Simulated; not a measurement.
C on the 1x1 (111) surface of rock-salt TiN (cut with top plane N), one in a 1x1 cell, started at the site 'hollow N-N-N-Ti-Ti-Ti over N at depth 2.3 Å'

Host crystal: rock-salt TiN, a metal or without a clear band gap (PBE).

Method: PBE (plane waves to 420 eV, PAW).

Slab: 8 atoms, 6.9 Å thick at the start under the adsorbate (thin: gaps and levels are the slab's own); k 10x10x1, smearing 0.1 eV, dipole-corrected; 3 atoms held, the rest relaxed; held to the start's symmetry, so lower structures may exist; no spin, no spin-orbit, no U, no dispersion correction. At the end it sits in the hollow almost level with the top N layer, 1.74 Å from three N atoms and 2.38 Å from three Ti atoms. In PBE this state lies 3.33 eV over the lowest of the starts that converged ('bridge N (span 1.7 Å)', where the adsorbate paired with a surface N atom).

* **adsorption energy of this end state, against an atom of graphite**: 512 kJ/mol
* **work function of the top face**: 5.38 eV
* **change of the step from the bottom to the top vacuum level, against the clean slab**: -1.41 eV
* **energy released by relaxation**: 1.38 eV
* **height of the binding atom over the mean of the host atoms within 0.3 Å of the top one**: -0.208 bohr
* **largest move of a host atom**: 0.76 Å
* **cost**: around 2.2 core-minutes (rough)

A negative adsorption energy means that the adsorbate is more stable on the surface than in its reference.
